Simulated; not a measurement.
# BaNi2As2 under a change: pressure 5 GPa

Base system: BaNi₂As₂ (space group I4/mmm, No. 139; a = 4.0553 Å, c = 11.7136 Å; non-magnetic; a cell from a computed database, its experimental status unchecked).

Now apply this change: cell and atoms relaxed at a pressure of 5 GPa.

Computed with PBEsol (PAW, no spin-orbit coupling). Settings: 16×16×16 k-points, 0.05 eV Fermi–Dirac smearing.

The volume per atom shrinks by 1.13 Å³ (19.26 Å³ → 18.13 Å³) and the density grows by 0.44 g/cm³ (6.97 g/cm³ → 7.41 g/cm³). The lattice parameter a decreases by 0.0486 Å to 4.007 Å and the c/a ratio drops by 0.0698 to 2.819. The enthalpy H = E + PV relative to the base's energy is +0.58 eV/atom and the band gap is still zero.

Final structure:

```yaml
crystal:
  lattice:
    - [-2.00333, 2.00333, 5.64672]
    - [2.00333, -2.00333, 5.64672]
    - [2.00333, 2.00333, -5.64672]
  atoms:
    - { symbol: Ba, position: [0.00000, 0.00000, 0.00000] }
    - { symbol: Ni, position: [0.75000, 0.25000, 0.50000] }
    - { symbol: Ni, position: [0.25000, 0.75000, 0.50000] }
    - { symbol: As, position: [0.35180, 0.35180, 0.00000] }
    - { symbol: As, position: [0.64820, 0.64820, 0.00000] }
```

Load acts through the strain it causes; cell and atoms are relaxed under it. No phonon test of stability was made. Competing high-pressure phases were not computed. Seeded moments were not kept for the base. All final runs are without spin polarisation. BaNi2As2 has a high density of states at the Fermi level and may be magnetic at this level.
